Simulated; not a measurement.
# The (111) surface of germanium, B in place of one of 4 surface Ge atoms (three bonds, no cap there), H on every dangling bond elsewhere (bottom of the slab: Ge without B, H on every dangling bond, free)

Calculation: PBE (plane waves to 420 eV, PAW).

Model: 39-atom slab, 13.9 Å thick at the start with caps and adatoms (thin: gaps and levels are the slab's own), 4x4x1 mesh, Fermi-Dirac 0.025 eV, dipole correction, 8 atoms held, the rest relaxed; symmetry of the start imposed; no spin (no spin-polarised run to compare, though such a face may carry moments), no spin-orbit, no U. The slab shows no gap over 0.04 eV on its mesh. It is one candidate, not shown to be the stable structure of the face.

The work function of the top face is 4.56 eV. The energy released by relaxation, for the whole slab and from a start with Ge at its bulk sites and B at the site of the Ge atom it replaces, is 1.70 eV and the cost comes out as about 17 core-minutes (a rough figure).
